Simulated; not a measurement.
ZnS under load (space group Imm2), PBEsol with spin-orbit coupling, rigid bands run with an electronic-structure code. Condition of this run: uniaxial stress along [110] of -1 GPa (compression positive) (the target of the relaxation). Band gap 2.02 eV, N_c = 1.81e18 cm⁻³ and N_v = 2.84e19 cm⁻³ at 300 K, conductivity masses along z (a = (0.01, 2.69, 2.66) Å; b = (2.69, 0.01, 2.66) Å; c = (2.71, 2.71, 0.00) Å) of 0.178 mₑ (electrons) and 0.785 mₑ (holes). Take k_BT = 0.02585 eV.

Q: What built-in voltage has an abrupt junction with N_A = 1e17 and N_D = 1e17 cm⁻³, all dopants ionised?

A: V_bi = E_g/e − (k_BT/e) ln(N_c N_v/(N_A N_D)) = 2.02 − 0.02585 × 8.54 = 1.80 V, for the computed gap.

Q: What thermal injection velocity √(2k_BT/πm) limits a ballistic channel along the direction named?

A: 1.28e7 cm/s for electrons and 6.07e6 cm/s for holes, a ratio of √(m_h/m_e) = 2.10, for dilute carriers.

Q: Find the intrinsic carrier density and the intrinsic Fermi level.

A: n_i = √(N_c N_v) exp(−E_g/2k_BT) = 7.17e18 × exp(−39.07) = 7.7e1 cm⁻³. The level lies (k_BT/2) ln(N_v/N_c) = 36 meV from mid-gap (positive towards the conduction band). Each 0.1 eV added to the gap lowers n_i by a factor of 6.9.

Rigid bands with the computed gap; masses take one relaxation time for all states.
